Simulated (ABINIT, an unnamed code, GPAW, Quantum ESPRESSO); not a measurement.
**NbAs (I4_1md, 4 atoms in the cell) computed with different codes at matched settings**

Self-consistent single point.

```yaml
crystal:
  lattice:
    - [-1.73327, 1.73327, 5.90503]
    - [1.73327, -1.73327, 5.90503]
    - [1.73327, 1.73327, -5.90503]
  atoms:
    - { symbol: Nb, position: [0.74972, 0.74972, 0.00000] }
    - { symbol: Nb, position: [0.49972, 0.99972, 0.50000] }
    - { symbol: As, position: [0.16728, 0.16728, 0.00000] }
    - { symbol: As, position: [0.91728, 0.41728, 0.50000] }
```

All programs got the same cell, k-point mesh and kind of occupations (in the unnamed code's words: kpoints.mp_grid.grid = 8 8 8; scf.occupations.method = fermi_dirac; scf.occupations.width = 0.05 eV); potentials, basis and cutoffs are each program's usual ones.

```csv
code,model,pressure (GPa),largest force (eV/Å),cutoff
Quantum ESPRESSO,"PBE, GBRV 1.5 ultrasoft (PBE) pseudopotentials",0.44,0.035,40 Ry
GPAW,"PBE, GPAW PAW datasets PBE (gpaw-data 1.0.1)",-0.27,0.033,550 eV
unnamed code,"PBE, default PAW files",-0.01,0.037,420 eV
ABINIT,"PBE, norm-conserving pseudopotentials (PseudoDojo nc-sr-05 PBE standard)",0.15,0.036,42 Ha
```

The spread over the programs that give each value: pressure within 0.71 GPa; largest force within 0.004 eV/Å.

The starting cell comes from a database of computed structures (which also holds hypothetical and non-ambient phases and stackings), without a prior relaxation at this level. On the unnamed code's run: Spin polarisation is off.

Q: Why do the programs differ, and what cannot be compared?

A: Differences of this kind can come from the potentials, where these differ, and from what each basis and cutoff leave unconverged. The valence holds different numbers of electrons (Quantum ESPRESSO 36, GPAW 36, the unnamed code 56, ABINIT 56). The zero of total energies and Fermi levels follows the potentials and each program's conventions, so they are not compared here. The unnamed code's pressure is given at a fixed set of plane waves, as the other plane-wave codes print theirs.

Left out of this page: Elk and FLEUR (not drawn, or without a comparable value); SIESTA (unsound by tests on forces, stress, charge or solver warnings).

Keys are those of the unnamed code.
